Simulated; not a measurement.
Take MgO in the rock salt structure (space group Fm-3m, No. 225; a = 4.254 Å) as the base. Axes: x, y, z lie along the cube axes.

All numbers come from Kohn–Sham DFT with the PBE functional, run with PAW and 420 eV plane waves, scalar-relativistic without spin-orbit coupling.

Before the change:

```
Quantity                         Value
-----------------------------  -------
Shortest interatomic distance  2.127 Å
Band gap                       4.46 eV
```

One thing is altered: biaxial strain −1.50 %, plane normal [001], relaxed out of plane (Cartesian); in-plane vectors clamped, the third vector and the atoms free.

Task: Predict the new shortest interatomic distance, energy relative to the base and band gap.

Result: The shortest interatomic distance shrinks by 0.032 Å to 2.095 Å; the energy rises by 4.3 meV/atom; the band gap rises by 0.15 eV, from 4.46 eV to 4.61 eV.

Whether these cells are dynamically stable was not tested.
